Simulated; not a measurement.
Input and output of a zone-centre phonon calculation for AgI (I-4m2, 2 atoms in the cell).

Method: LDA (PW92), default PAW files made with PBE (plane waves).

```
AgI
1.0
   -2.40655     2.40655     3.21075
    2.40655    -2.40655     3.21075
    2.40655     2.40655    -3.21075
Ag I
1 1
Direct
  0.25000   0.75000   0.50000
  0.00000   0.00000   0.00000
```

Reference input (self-consistent single point, DFT, LDA (PW92), plane waves, default PAW files made with PBE): basis.ecutwfc = 420 eV; kpoints.mp_grid.grid = 7 7 7; hamiltonian.xc = lda; hamiltonian.pseudopotentials = {kind: paw} (the program's default PAW files); scf.occupations.method = fixed. This run's input differs from it in these lines:

Input:
```diff
@@ -10,3 +10,3 @@
 basis:
-  ecutwfc: 420.0
+  ecutwfc: 355.0
 kpoints:
@@ -18,6 +18,6 @@
   occupations: { method: fixed }
-output:
-  forces: true
-  eigenvalues: true
-  stress: true
+phonons:
+  method: dfpt
+  dielectric: true
+  rigid_motions: translations
```

Output, abridged:

```
SCF iter   1: F=—  HF=-14814.148350 eV  |F-HF|=—  |Δ(HF+E_count)|=         —  Δρ=7.35e-3  dr2=3.31e-2  ethr=1.77e-3  ⟨swp⟩=5.3  Hψ=8794  notcnv=0  defer=195
all-band conjugate gradients solve this SCF's bands
preconditioner: auto → none
SCF iter   2: F=—  HF=-14814.139827 eV  |F-HF|=—  |Δ(HF+E_count)|=   8.52e-3  Δρ=3.46e-3  dr2=5.82e-3  ethr=9.19e-5  ⟨swp⟩=2.1  Hψ=4911  notcnv=0  defer=199
   [... lines left out ...]
SCF iter   5: F=—  HF=-14814.138270 eV  |F-HF|=—  |Δ(HF+E_count)|=   1.79e-5  Δρ=6.17e-5  dr2=1.74e-6  ethr=3.08e-7  ⟨swp⟩=2.1  Hψ=3239  notcnv=0  defer=182
SCF iter   6: F=—  HF=-14814.138282 eV  |F-HF|=—  |Δ(HF+E_count)|=   1.26e-5  Δρ=8.26e-6  dr2=3.02e-8  ethr=4.82e-9  ⟨swp⟩=2.0  Hψ=2829  notcnv=0  defer=144
SCF iter   7: F=—  HF=-14814.138282 eV  |F-HF|=—  |Δ(HF+E_count)|=   3.52e-9  Δρ=1.51e-6  dr2=1.42e-9  ethr=8.38e-11  ⟨swp⟩=2.2  Hψ=3511  notcnv=0  defer=144
SCF iter   8: F=-14814.138282 eV  HF=-14814.138282 eV  |F-HF|=2.00e-11  |Δ(HF+E_count)|=  3.62e-10  Δρ=2.64e-7  dr2=3.93e-11  ethr=1.00e-12  ⟨swp⟩=10.6  Hψ=14950  notcnv=0
SCF 1 converged in 8 iterations: F = -14814.138282 eV  dr2 = 3.93e-11
DFPT response loops at Γ: preconditioner auto → none (the input reference at scf.mixing.eps_inf says where Resta's filter doesn't serve); β = 0.50 …
── the response to a field inside a basis, on 12×12×14 k-points: an SCF that follows is theirs, and a resumed run solves both again ──
Crystal: 2 atoms, lattice volume = 74.380 Å³
Bands: 19, of which v1, the nominal top of the filled ones, is band 18 counted from 1 (17 counted from 0)
k-points: 546 of 2016 (irreducible under 2 space group operations, time reversal used)
Initial density: handed on by an earlier stage of this run
Initial wavefunctions: pseudopotential atomic-orbital guess (no wavefunctions were taken with the density)
Eigensolver: Dense (546 Hₖ)
   [... lines left out ...]
WARN: field response: ε∞ stands inside a basis, on 12×12×14 points …
Free energy (F): -14814.138282 eV
Fermi energy:    5.354025 eV
   [... lines left out ...]
  optical modes at Γ + LO–TO along q̂ = [0.0000, 1.0000, 0.0000]:
      ω (cm⁻¹)  modes    IR ((D/Å)²/amu)
         70.99      1             0.6427
         73.77      1             0.7419
         96.42      1             0.7419
  optical modes at Γ + LO–TO along q̂ = [0.0000, 0.0000, 1.0000]:
      ω (cm⁻¹)  modes    IR ((D/Å)²/amu)
         73.77      2             1.4838
         92.34      1             0.6427
```

The run's two self-consistent calculations took 12 iterations in all.

Summary of the result:
- Free energy E − TS (on the zero of these files): -14814.1383 eV
- Top of the valence band (on the code's own zero): 5.35 eV
- Gap on the k-point mesh: 1.01 eV
- Zone-centre frequencies (cm⁻¹; negative means imaginary): 0, 0, 0, 71, 74, 74
- ε∞, with the field response solved on 12×12×14 k-points (xx, yy, zz): 5.52, 5.52, 5.29
- Born charges at this mesh (mean of the diagonal, e): Ag 1.34, I -1.34

The starting cell comes from a database of computed structures (which also holds hypothetical and non-ambient phases and stackings), without a prior relaxation at this level, at which it is stretched (pressure about -4.2 GPa), and the frequencies are those of this stretched cell. Its lattice was rescaled by up to half a per cent. Spin-orbit coupling is off. The cutoff lies below the one recommended for these files. The frequencies listed for the zone centre hold no LO-TO term.

Cost on one core of a shared machine: roughly 4 min.
